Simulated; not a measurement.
Reference: TiO2 (I4_1/amd), PBEsol, rigid bands (plane waves, PAW, scalar-relativistic); axes and stresses refer to this cell.

```
CELL_PARAMETERS angstrom
     -1.88479     1.88479     4.77659
      1.88479    -1.88479     4.77659
      1.88479     1.88479    -4.77659
ATOMIC_POSITIONS crystal
  Ti 0.00000 0.00000 0.00000
  Ti 0.75000 0.25000 0.50000
  O  0.95751 0.45751 0.50000
  O  0.20751 0.20751 0.00000
  O  0.79249 0.79249 0.00000
  O  0.54249 0.04249 0.50000
```

The Seebeck coefficient, p-type 1e19 cm⁻³ is 477 μV/K. The Seebeck coefficient, n-type 1e19 cm⁻³ comes out as -279 μV/K. The electron mass along x comes out as 0.42 mₑ.

Change: biaxial strain xx = yy = +3 %, z clamped. What happens to Seebeck coefficient, p-type 1e19 cm⁻³, Seebeck coefficient, n-type 1e19 cm⁻³, electron mass along x?

Seebeck coefficient, p-type 1e19 cm⁻³ moves little, to 478 μV/K; Seebeck coefficient, n-type 1e19 cm⁻³ moves little, to -285 μV/K; electron mass along x goes up to 0.45 mₑ.

Change: biaxial strain xx = yy = -1.5 %, z clamped. What happens to Seebeck coefficient, p-type 1e19 cm⁻³, Seebeck coefficient, n-type 1e19 cm⁻³, electron mass along x?

Seebeck coefficient, p-type 1e19 cm⁻³ moves little, to 478 μV/K; Seebeck coefficient, n-type 1e19 cm⁻³ moves little, to -276 μV/K; electron mass along x moves little, to 0.41 mₑ.

Change: hydrostatic pressure 15 GPa. What happens to Seebeck coefficient, p-type 1e19 cm⁻³, Seebeck coefficient, n-type 1e19 cm⁻³, electron mass along x?

Seebeck coefficient, p-type 1e19 cm⁻³ falls to 460 μV/K; Seebeck coefficient, n-type 1e19 cm⁻³ shrinks in size to -261 μV/K; electron mass along x decreases to 0.36 mₑ.

Change: hydrostatic pressure 5 GPa. What happens to Seebeck coefficient, p-type 1e19 cm⁻³, Seebeck coefficient, n-type 1e19 cm⁻³, electron mass along x?

Seebeck coefficient, p-type 1e19 cm⁻³ moves little, to 468 μV/K; Seebeck coefficient, n-type 1e19 cm⁻³ moves little, to -272 μV/K; electron mass along x decreases to 0.40 mₑ.

Masses are for dilute carriers at 300 K, harmonic means over directions unless an axis is named. Seebeck coefficients are for the stated density at 300 K, with one relaxation time for all states and whether or not that doping can be reached. Spin-orbit coupling is left out unless a row names it. Stresses and pressures are the targets of the relaxation.  The structure type is held under load, also where the real crystal would transform.

TiO2 (I4_1/amd) is not the form stable at room temperature and pressure; it is a metastable, high-pressure, high- or low-temperature or hypothetical form.
